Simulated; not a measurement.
# RbCl, pressure series

Take RbCl in the rock salt structure (space group Fm-3m, No. 225; a = 6.614 Å) as the base.

Cell and atoms are relaxed at each pressure.

Computed with r2SCAN/PAW, no spin-orbit coupling.

```tsv
change	volume per atom	band gap	width of the top valence band
base	36.16 Å³	5.55 eV	0.32 eV
pressure −2 GPa	44.00 Å³	5.00 eV	0.22 eV
pressure −1 GPa	38.85 Å³	5.33 eV	0.26 eV
pressure 3 GPa	31.79 Å³	6.00 eV	0.44 eV
pressure 7 GPa	28.68 Å³	6.36 eV	0.58 eV
pressure 15 GPa	25.23 Å³	6.03 eV	0.83 eV
pressure 30 GPa	21.84 Å³	5.29 eV	1.42 eV
pressure 50 GPa	19.35 Å³	4.33 eV	2.20 eV
pressure 75 GPa	17.43 Å³	3.29 eV	3.06 eV
pressure 100 GPa	16.11 Å³	2.35 eV	3.83 eV
```

Load acts through the strain it causes; cell and atoms are relaxed under it. Whether these cells are dynamically stable was not tested. Competing high-pressure phases were not computed.
